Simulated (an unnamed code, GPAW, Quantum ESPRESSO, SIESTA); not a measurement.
# Code comparison for CoSi (P2_13, 8 atoms in the cell)

Self-consistent single point.

```
CoSi
1.0
    4.44098     0.00000     0.00000
    0.00000     4.44098     0.00000
    0.00000     0.00000     4.44098
Co Si
4 4
Direct
  0.85410   0.64590   0.35410
  0.64590   0.35410   0.85410
  0.35410   0.85410   0.64590
  0.14590   0.14590   0.14590
  0.15654   0.34346   0.65654
  0.34346   0.65654   0.15654
  0.65654   0.15654   0.34346
  0.84346   0.84346   0.84346
```

Shared settings, as the unnamed code writes them: kpoints.mp_grid.grid = 9 9 9; scf.occupations.method = gaussian; scf.occupations.width = 0.0073 Ry. Potentials and cutoffs stand in the table.

```json
[
 {"code": "Quantum ESPRESSO", "model": "LDA (PZ), PSlibrary PAW (LDA) pseudopotentials", "pressure (GPa)": "-13.84", "largest force (eV/Å)": "0.121", "cutoff": "55 Ry"},
 {"code": "GPAW", "model": "LDA (Perdew-Wang 92), GPAW PAW datasets LDA (gpaw-data 1.0.1)", "pressure (GPa)": "-12.58", "largest force (eV/Å)": "0.114", "cutoff": "850 eV"},
 {"code": "unnamed code", "model": "LDA (PW92), PAW files made with PBE", "pressure (GPa)": "-14.20", "largest force (eV/Å)": "0.132", "cutoff": "30.9 Ry"},
 {"code": "SIESTA", "model": "LDA PW92, numerical atomic orbitals DZP, PseudoDojo LDA standard norm-conserving potentials (rewritten from UPF to PSML)", "pressure (GPa)": "-15.46", "largest force (eV/Å)": "0.110", "cutoff": "grid 350 Ry"}
]
```

Size of the force on each atom (eV/Å): Sizes of forces hide their directions.

```
code                Co1    Co2    Co3    Co4    Si5    Si6    Si7    Si8
----------------  -----  -----  -----  -----  -----  -----  -----  -----
Quantum ESPRESSO  0.121  0.121  0.121  0.121  0.106  0.106  0.106  0.106
GPAW              0.114  0.114  0.114  0.114  0.108  0.108  0.108  0.108
unnamed           0.132  0.132  0.132  0.132  0.113  0.113  0.113  0.113
SIESTA            0.110  0.110  0.110  0.110  0.099  0.099  0.099  0.099
```

On the unnamed code's run: spin polarisation is off.

The spread over the programs that give each value: pressure within 2.88 GPa; largest force within 0.022 eV/Å.

SIESTA uses small atom-centred bases, whose incompleteness enters pressures, forces and empty levels differently from a plane-wave cutoff. The unnamed code's pressure is given at a fixed set of plane waves, as the other plane-wave codes print theirs; with its correction for the finite basis it is -14.05 GPa. The same LDA comes in different parametrisations, which differ slightly. In the pressure, GPAW (by 1.26) and SIESTA (by 1.62) lie more than 1 GPa from the median of the plane-wave programs.

The starting cell comes from a database of computed structures (which also holds hypothetical and non-ambient phases and stackings), without a prior relaxation at this level. Its lattice was rescaled by a random factor within 2.5 % of one.

Keys are those of the unnamed code.
